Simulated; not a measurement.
Abridged output:

```
Pseudopotential: Mo, paw, valence charge 14
Pseudopotential: Ir, paw, valence charge 17
Crystal: 6 atoms, lattice volume = 84.315 Å³
Basis set: ecut = 420 eV, 1657 PW (Γ), exchange–correlation on 40×40×180 points (8 copies of the dense FFT grid, shifted against one another)
Bands: 58, of which v1, the nominal top of the filled ones, is band 48 counted from 1 (47 counted from 0)
Symmetry: 24 space group operations
k-points: 132 of 1600
Functional: x = pbesol(κ = 0.804, μ = 0.12345679012345678), c = pbesol(β = 0.046)
SCF iter   1: F=—  HF=-56996.842355 eV  |F-HF|=—  |Δ(HF+E_count)|=         —  Δρ=1.15e-2  dr2=1.65e-1  ethr=1.77e-3  ⟨swp⟩=5.6  Hψ=24800  notcnv=0  defer=25
SCF iter   2: F=—  HF=-56996.834486 eV  |F-HF|=—  |Δ(HF+E_count)|=   7.87e-3  Δρ=6.44e-3  dr2=6.19e-2  ethr=1.72e-4  ⟨swp⟩=1.2  Hψ=8885  notcnv=0  defer=71
SCF 1 converged in 8 iterations: F = -56996.828828 eV  dr2 = 8.23e-11
SCF converged after 8 iterations
Free energy (F): -56996.828828 eV
Internal energy: -56996.797321 eV  (E = F + TS)
E sigma→0 (E₀):  -56996.813075 eV
Entropy (-TS):   -0.031507 eV (-5.251 meV/atom)
Fermi energy:    24.958412 eV
  E_disp       = -4.442704  (pairwise vdW)
--- Forces (eV/Å), atoms counted from 1 ---
  atom   1  Mo    -0.00000000     0.00000000     0.00000000
  atom   2  Mo    -0.00000000    -0.00000000    -0.00000000
  atom   3  Ir    -0.00000000     0.00000000    -0.00033093
  atom   4  Ir     0.00000000    -0.00000000    -0.00033093
  atom   5  Ir    -0.00000000    -0.00000000     0.00033093
  atom   6  Ir     0.00000000     0.00000000     0.00033093
--- Stress (GPa, compression-positive) ---
       -0.003606       0.000000      -0.000000
        0.000000      -0.003606       0.000000
       -0.000000       0.000000      -0.001769
  P = ⅓ Tr σ = -0.0030 GPa (-0.030 kbar)
```

What was computed, and what are the main results?

MoIr2 (space group P6_3/mmc, No. 194), 6 atoms in the cell, with PBEsol-D3(BJ) (PAW; 420 eV plane waves; no spin-orbit coupling). The last SCF converged to F = -56996.828828 eV, or -9499.4715 eV per atom, at a pressure of 0.00 GPa. The total energy compares only with runs of the same code, potentials and settings.

The cell is hypothetical: it was made by putting Ir in place of Se in layered MoSe2 and relaxing from there, and its stability was not tested.
